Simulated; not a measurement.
Worked calculations on one periodic cell of amorphous silicon nitride (Si24N32): Si24N32, 56 atoms, volume 607.9 Å³, made by a melt-quench on the CHGNet potential and relaxed with DFT. N atoms were pushed apart under 1.9 Å during the dynamics, to hinder bonds among them. It is a model cell: composition and starting density were chosen by hand, and all elements were melted together. Cycles of charging were run to anneal it. The numbers are results of PBE, scalar-relativistic without spin-orbit coupling (plane waves to 420 eV, PAW), not measurements. Sampling: a 2×2×2 Γ-centred mesh; Fermi-Dirac width 0.02 eV; no spin polarisation. Its volume was relaxed, its shape was held as a cube, and it stands at a mean pressure of 0.0 GPa with stress components up to 4.3 GPa; the relaxation ran on one k-point at (1/4, 1/4, 1/4). Its density went from a set 3.08 to 3.07 g/cm³. The cell is small and was quenched far faster than a real film, so it is one sample of the glass.

Question: Count formal charges (Si +4, N -3). What does the count lead one to expect at the Fermi level, and what does the calculation give?

Answer: 24 × (+4) + 32 × (-3) = 0. The charges balance, so the anion-derived valence states can be full and a gap can open. On this mesh the highest filled and lowest empty level lie 2.53 eV apart, the PBE gap of this cell, with a localised state at one edge or both.

Four energies for an added electron at PBE on one k-point at (1/4, 1/4, 1/4) (charged cells in a uniform background, spin-polarised): neutral at the neutral geometry -27588.473 eV; charged at the neutral geometry -27577.586 eV; charged and relaxed -27578.148 eV; neutral at the charged geometry -27587.810 eV.

Question: Find the two relaxation energies and their sum, the reorganisation energy.

Answer: On charging: -27577.586 − (-27578.148) = 0.562 eV. On discharging: -27587.810 − (-27588.473) = 0.663 eV. The sum is 1.225 eV. The carrier's level spreads over 5 of the 56 atoms' worth, so it counts as localised, most on one Si atom with neighbours N 1.77 Å, N 1.78 Å, N 1.79 Å (neutral geometry). The values are uncorrected: the image energy of a point charge in this cell, 2.84 × 14.40 / (2 × 8.5) = 2.4 eV before screening, is screened by electrons alone at the fixed geometry and by ions too after relaxing, and the carrier can be spread before it relaxes, so each term can be off by up to that value times 1/ε∞, some tenths of an eV. PBE's self-interaction favours spread-out carriers, so a hybrid can localise more.

Four energies for a hole at PBE on one k-point at (1/4, 1/4, 1/4) (charged cells in a uniform background, spin-polarised): neutral at the neutral geometry -27588.473 eV; charged at the neutral geometry -27596.173 eV; charged and relaxed -27596.442 eV; neutral at the charged geometry -27587.922 eV.

Question: Find the two relaxation energies and their sum, the reorganisation energy.

Answer: On charging: -27596.173 − (-27596.442) = 0.269 eV. On discharging: -27587.922 − (-27588.473) = 0.551 eV. The sum is 0.820 eV. The carrier's level spreads over 4 of the 56 atoms' worth, so it counts as localised, most on one N atom with neighbours Si 1.62 Å, Si 1.63 Å (neutral geometry). The values are uncorrected: the image energy of a point charge in this cell, 2.84 × 14.40 / (2 × 8.5) = 2.4 eV before screening, is screened by electrons alone at the fixed geometry and by ions too after relaxing, and the carrier can be spread before it relaxes, so each term can be off by up to that value times 1/ε∞, some tenths of an eV. PBE's self-interaction favours spread-out carriers, so a hybrid can localise more.
